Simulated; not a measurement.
Starting structure for the (100) surface of germanium, 1 pair of surface atoms bonded, Si on all surface atoms, no caps (bottom of the slab: built like the top, H on every dangling bond, free).

```
CELL_PARAMETERS angstrom
      8.14587     0.00000     0.00000
      0.00000     4.07294     0.00000
      0.00000     0.00000    31.00000
ATOMIC_POSITIONS crystal
  Ge 0.34679 0.00000 0.31047
  Ge 0.65321 0.00000 0.31047
  Ge 0.25000 0.50000 0.35692
  Ge 0.75000 0.50000 0.35692
  Ge 0.50000 0.50000 0.40337
  Ge 0.00000 0.50000 0.40337
  Ge 0.50000 0.00000 0.44982
  Ge 0.00000 0.00000 0.44982
  Ge 0.75000 0.00000 0.49627
  Ge 0.25000 0.00000 0.49627
  Ge 0.75000 0.50000 0.54272
  Ge 0.25000 0.50000 0.54272
  Ge 0.00000 0.50000 0.58918
  Ge 0.50000 0.50000 0.58918
  Ge 0.00000 0.00000 0.63563
  Ge 0.50000 0.00000 0.63563
  Ge 0.25000 0.00000 0.68208
  Ge 0.75000 0.00000 0.68208
  Si 0.34679 0.50000 0.73821
  Si 0.65321 0.50000 0.71885
  H  0.29356 0.00000 0.26179
  H  0.70644 0.00000 0.26179
```

Level of theory: PBE (plane waves to 420 eV, PAW).

Set-up: 22 atoms, 14.8 Å thick at the start with caps and adatoms; mesh 4x7x1; 0.025 eV smearing; dipole correction on; 4 atoms held, the rest relaxed; symmetry of the start imposed; no spin, no spin-orbit, no U. Held atoms (counted from 1): 9, 10, 11, 12.

Problem. Which atoms move most when this structure relaxes, how far, and what energy is gained?

Solution. the energy falls by 1.27 eV. In PBE it lies 0.17 eV a 1x1 cell over the lowest computed structure of the same composition (1 pair of surface atoms bonded, Si on all atoms bonded under the surface atoms, no caps). Moves over a fifth of the largest (Å, atoms counted from 1):

| atom | Δx | Δy | Δz |
|---|---|---|---|
| Si20 | -0.48 | 0.00 | -0.48 |
| Si19 | -0.17 | 0.00 | -0.30 |
| H21 | -0.11 | 0.00 | 0.22 |
| H22 | 0.11 | 0.00 | 0.22 |
| Ge1 | -0.02 | 0.00 | 0.17 |
| Ge2 | 0.01 | 0.00 | 0.17 |
| Ge16 | -0.08 | 0.00 | -0.12 |
| Ge17 | 0.10 | 0.00 | 0.11 |
| Ge15 | 0.02 | 0.00 | 0.14 |

Path of the relaxation:

| step | E − E_final (eV) | largest force component (eV/Å) |
|---|---|---|
| 1 | 1.266 | 1.116 |
| 2 | 0.357 | 0.892 |
| 3 | 0.106 | 0.421 |
| 4 | 0.031 | 0.360 |
| 5 | 0.003 | 0.080 |
| 6 | 0.000 | 0.034 |
| 7 | 0.000 | 0.013 |
